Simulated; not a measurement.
The parent structure is Cu3N (space group Pm-3m, No. 221; a = 3.765 Å).

The other end (x = 1) is Cu3P in the anti-ReO3 type structure (space group Pm-3m, No. 221; a hypothetical phase, not in the database extracts checked): 20.12 Å³/atom, gap 0.39 eV; this end may not be an ambient phase.

All numbers come from Kohn–Sham DFT with the PBEsol functional, run with PAW and 420 eV plane waves, spin-orbit coupling left out.

Before the change:

- Band gap: zero

Now apply this change: P replaces 50.0 % of the N, ordered in a cell of 8 atoms (starting symmetry P4/mmm) and fully relaxed.

Starting cell:

```xyz
8
Lattice="-4.0602 0.0000 0.0000 0.0000 -4.0602 0.0000 0.0000 0.0000 8.1203" Properties=species:S:1:pos:R:3 pbc="T T T"
P      0.0000     0.0000     0.0000
N      0.0000     0.0000     4.0602
Cu    -2.0301     0.0000     0.0000
Cu    -2.0301     0.0000     4.0602
Cu     0.0000     0.0000     2.0301
Cu     0.0000     0.0000     6.0902
Cu     0.0000    -2.0301     0.0000
Cu     0.0000    -2.0301     4.0602
```

**Question.** Estimate the effect on the band gap.

**Answer.** The band gap goes from zero to 0.18 eV.

**Question.** What happens to the mixing energy?

**Answer.** The mixing energy is +0.13 eV/atom (to 0.01 eV only: unlike meshes or grids) (against an end that may be hypothetical).

**Question.** How does this affect the gap character?

**Answer.** The gap character (in this cell's own zone, which can be folded) amounts to indirect, X → M.

Each cell is one ordered arrangement of few atoms, which overstates ordering effects compared with a random alloy. Whether these cells are dynamically stable was not tested. All final runs are without spin polarisation. Gaps under 0.05 eV, about the width of the smearing, are given as zero. A zero or small gap of Cu6PN and Cu3N can be the functional's error rather than a property of the material. Labels are those of the standard path for the cell's own space group.
